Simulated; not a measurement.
Consider a 16-atom cell of (Cd,Pb)S started in the rock salt structure, site fractions Cd 0.250, Pb 0.750, short-range order -0.11 among the nearest mixed sites of the first mixed sublattice (0 is random, a negative value favours unlike neighbours), space group Cmmm at the end, an ordered arrangement that its symmetry holds. Its start:

```xyz
16
Lattice="-0.0004 5.8930 5.8937 5.8930 -0.0004 5.8937 5.8926 5.8926 0.0000" Properties=species:S:1:pos:R:3 pbc="T T T"
Pb     0.0000     0.0000     0.0000
Cd     2.9463     2.9463     0.0000
Pb     2.9465    -0.0002     2.9469
Pb     5.8928     2.9461     2.9469
Pb    -0.0002     2.9465     2.9469
Pb     2.9461     5.8928     2.9469
Pb     2.9463     2.9463     5.8937
Cd     5.8926     5.8926     5.8937
S      2.9463     2.9463     2.8564
S      5.8926     5.8926     3.0373
S      5.9852     3.0385     5.8937
S      8.7466     5.7999     5.8937
S      3.0385     5.9852     5.8937
S      5.7999     8.7466     5.8937
S      5.8926     5.8926     8.7501
S      8.8389     8.8389     8.9311
```

Calculation: PBE (plane waves to 420 eV, PAW). Spin–orbit coupling is left out; with elements this heavy it can move edges by tenths of an eV. Its k-point mesh 4×4×4, Fermi–Dirac width 0.01 eV.

Task: Predict the alloy's volume, bond lengths and gap.

Result: The volume per atom comes out as 25.46 Å³ and the Pb–S bonds (within 1.22 times the sum of covalent radii) is 2.979 Å on average, from 2.944 to 3.050 (36). The Cd–S bonds (within 1.22 times the sum of covalent radii) comes out as 2.837 Å on average, from 2.837 to 2.837 (12) and the PBE gap over the mesh and listed points off it is 0.24 eV.
